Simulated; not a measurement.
A computed series for ZrSe2: response to strain

Consider ZrSe$_{2}$ in the CdI2 type structure (space group P-3m1, No. 164; a = 3.660 Å, c = 5.841 Å; layered, stacked along the Cartesian z axis; relaxed with 0.1 eV smearing).

Strains are applied to the cell and any free atomic positions relax.

The values are results of PBEsol-D3(BJ)/PAW, scalar-relativistic without spin-orbit coupling, not measurements.

Computed cases, in order: isotropic strain −2.11 %; isotropic strain −1.31 %; the unstrained base; isotropic strain +1.47 %; isotropic strain +4.22 %.

Task: Between which two neighbouring cases does the band gap open or close?

Result: Between isotropic strain +1.47 % (zero) and isotropic strain +4.22 % (0.22 eV). The whole series: isotropic strain −2.11 %: zero; isotropic strain −1.31 %: zero; the unstrained base: zero; isotropic strain +1.47 %: zero; isotropic strain +4.22 %: 0.22 eV.

No phonon test of stability was made. The final runs are not spin-polarised. A zero or small gap of ZrSe2 can be the functional's error rather than a property of the material.
